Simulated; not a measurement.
Start from GaAs in the zinc blende structure (space group F-43m, No. 216; a = 5.667 Å). Axes: x, y, z lie along the cube axes.

Structures relaxed with Kohn–Sham DFT with the r2SCAN functional, run with PAW and 500 eV plane waves, no spin-orbit coupling.

Base:

Simulated powder pattern, Cu Kα, λ = 1.54184 Å (kinematic, ideal powder, no thermal factors, no anomalous dispersion; the 10 strongest lines at most, above 2 %, up to 2θ = 90°):

```json
[
 {"2θ (°)": "27.26", "I/Imax (%)": "100", "hkl": "(111)"},
 {"2θ (°)": "45.26", "I/Imax (%)": "74", "hkl": "(220)"},
 {"2θ (°)": "53.64", "I/Imax (%)": "45", "hkl": "(311)"},
 {"2θ (°)": "65.94", "I/Imax (%)": "12", "hkl": "(400)"},
 {"2θ (°)": "72.74", "I/Imax (%)": "18", "hkl": "(331)"},
 {"2θ (°)": "83.59", "I/Imax (%)": "24", "hkl": "(422)"},
 {"2θ (°)": "89.97", "I/Imax (%)": "14", "hkl": "(511)"}
]
```

Perturbation: uniaxial strain ε_yy = −1.22 %, all other strain components held at zero, atoms relaxed at fixed cell.

After the change:

Simulated powder pattern, Cu Kα, λ = 1.54184 Å (kinematic, ideal powder, no thermal factors, no anomalous dispersion; the 10 strongest lines at most, above 2 %, up to 2θ = 90°):

| 2θ (°) | I/Imax (%) | hkl |
|---|---|---|
| 27.37 | 100 | (111) |
| 45.26 | 25 | (202) |
| 45.56 | 49 | (220) |
| 53.71 | 30 | (311) |
| 54.23 | 15 | (131) |
| 65.94 | 7.9 | (400) |
| 72.80 | 5.9 | (313) |
| 73.24 | 12 | (331) |
| 83.80 | 16 | (422) |
| 84.44 | 7.9 | (242) |

The indices refer to the base's conventional cell; one index is shown for lines that coincide. The space group is now I-4m2 (No. 119).

No phonon test of stability was made.
